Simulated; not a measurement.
A set of related cells and their band gap.

Cell A: SiC4 (Fd-3m), 10 atoms in the cell; this is a structure built by hand that this text hasn't matched to a measured one, k-point mesh 6×6×6 on the run's own vectors.
```
CELL_PARAMETERS angstrom
      0.00000     5.62912     5.62912
      5.62912     0.00000     5.62912
      5.62912     5.62912     0.00000
ATOMIC_POSITIONS crystal
  Si 0.00000 0.00000 0.00000
  Si 0.25000 0.25000 0.25000
  C  0.09361 0.09361 0.09361
  C  0.15639 0.15639 0.15639
  C  0.09361 0.71916 0.09361
  C  0.15639 0.53084 0.15639
  C  0.09361 0.09361 0.71916
  C  0.15639 0.15639 0.53084
  C  0.71916 0.09361 0.09361
  C  0.53084 0.15639 0.15639
```

Cell B: SiC4 (Pn-3m), 10 atoms in the cell; this is a structure built by hand that this text hasn't matched to a measured one, k-point mesh 6×6×6 on the run's own vectors.
```
CELL_PARAMETERS angstrom
      5.63490     0.00000     0.00000
      0.00000     5.63490     0.00000
      0.00000     0.00000     5.63490
ATOMIC_POSITIONS crystal
  Si 0.00000 0.00000 0.00000
  Si 0.50000 0.50000 0.50000
  C  0.18727 0.18727 0.18727
  C  0.31273 0.31273 0.31273
  C  0.18727 0.81273 0.81273
  C  0.31273 0.68727 0.68727
  C  0.81273 0.18727 0.81273
  C  0.68727 0.31273 0.68727
  C  0.81273 0.81273 0.18727
  C  0.68727 0.68727 0.31273
```

All numbers come from an electronic-structure code, plane waves with PAW, the program's default PAW set, cutoff 420 eV, 500 eV for r2SCAN. The structures are at rest with PBE; other levels are single points on them. Neutral cells; Fermi-Dirac smearing of at most 0.05 eV in the solids, energies taken to zero width. The lattices are those relaxed with PBE, so at other levels the solids can be strained, which adds to the spread. The structures are the rest points that the relaxations reached, not proven lowest. A dispersion term ran beside these levels; it doesn't touch the electrons. Gaps are highest filled to lowest empty Kohn-Sham level on the run's k-point mesh, states of defects and surfaces included; edges off the mesh make the true gap smaller, and under 0.08 eV counts as none.

**Question.** Give the band gap (eV) at the level r2SCAN, cell by cell.

**Answer.** 
```
system           r2SCAN
------  ---------------
A         4.15 (direct)
B       3.81 (indirect)
```

With r2SCAN the value of A exceeds that of B by 0.34 eV.

**Question.** And at the other levels?

**Answer.** 
| system | PBE |
|---|---|
| A | 3.83 (direct) |
| B | 3.57 (indirect) |

With PBE the value of A exceeds that of B by 0.26 eV.
